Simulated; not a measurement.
Starting structure for a constructed model of the (100) surface of bcc Fe, ferromagnetic, a pseudomorphic layer of Ru in the host's stacking (bottom of the slab: a bare face, its two planes held).

```yaml
crystal:
  lattice:
    - [2.83070, 0.00000, 0.00000]
    - [0.00000, 2.83070, 0.00000]
    - [0.00000, 0.00000, 25.50000]
  atoms:
    - { symbol: Fe, position: [0.50000, 0.50000, 0.32009] }
    - { symbol: Fe, position: [0.00000, 0.00000, 0.37560] }
    - { symbol: Fe, position: [0.50000, 0.50000, 0.43110] }
    - { symbol: Fe, position: [0.00000, 0.00000, 0.48661] }
    - { symbol: Fe, position: [0.50000, 0.50000, 0.54211] }
    - { symbol: Fe, position: [0.00000, 0.00000, 0.59761] }
    - { symbol: Ru, position: [0.50000, 0.50000, 0.67991] }
```

Computed with PBE (plane waves to 420 eV, PAW).

Set-up: 7 atoms, 9.2 Å thick at the start (thin: gaps and levels are the slab's own); mesh 13x13x1; 0.1 eV smearing; dipole correction on; 2 atoms held, the rest relaxed; held to the start's symmetry, so lower structures may exist; spin-polarised, no spin-orbit, no U. Held atoms (counted from 1): 1, 2.

Q: Which atoms move most when this structure relaxes, how far, and what energy is gained?

A: the energy falls by 0.94 eV; 1 Fe–Ru bonds formed. The run ends with a moment of 15.1 μB a cell. It is one candidate, not shown to be the stable structure of the face. Moves over a fifth of the largest (Å, atoms counted from 1):

```json
[
 {"atom": "Ru7", "Δx": "0.00", "Δy": "0.00", "Δz": "-0.55"}
]
```

Path of the relaxation:

```csv
step,E − E_final (eV),largest force component (eV/Å)
1,0.938,1.784
2,0.380,1.786
3,0.037,0.351
4,0.002,0.176
5,0.000,0.015
6,0.000,0.015
```
